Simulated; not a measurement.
Base system: Si in the diamond structure (space group Fd-3m, No. 227).

```xyz
2
Lattice="0.0000 2.7352 2.7352 2.7352 0.0000 2.7352 2.7352 2.7352 0.0000" Properties=species:S:1:pos:R:3 pbc="T T T"
Si     0.0000     0.0000     0.0000
Si     1.3676     1.3676     1.3676
```

Cartesian axes are those of the cell as printed.

The values are results of PBE, PAW, 420 eV (no SOC), not measurements.

For the base:

- Valence-band top at Γ = 0.00, 0.00, 0.00 eV
- Shortest interatomic distance = 2.369 Å
- Band gap = 0.61 eV

Perturbation: a pure shear with ε_xy = ε_yx = 0.0114, atoms relaxed at fixed cell.

How does this affect the valence-band top at Γ?

The valence-band top at Γ (three highest levels, from the VBM) changes from 0.00, 0.00, 0.00 eV to 0.00, -0.11, -0.20 eV.

What does the calculation give for the shortest interatomic distance after the change?

The shortest interatomic distance falls by 0.009 Å to 2.360 Å.

What does the calculation give for the stress after the change?

The stress (xx, yy, zz, yz, xz, xy; compression positive) amounts to (0.02, 0.02, -0.02, 0.00, 0.00, -1.69) GPa.

How does this affect the band gap?

The band gap drops by 0.14 eV, from 0.61 eV to 0.47 eV.

How does this affect the energy relative to the base?

The energy increases by 2.5 meV/atom.

The cells carry an imposed strain or load. Whether these cells are dynamically stable was not tested.
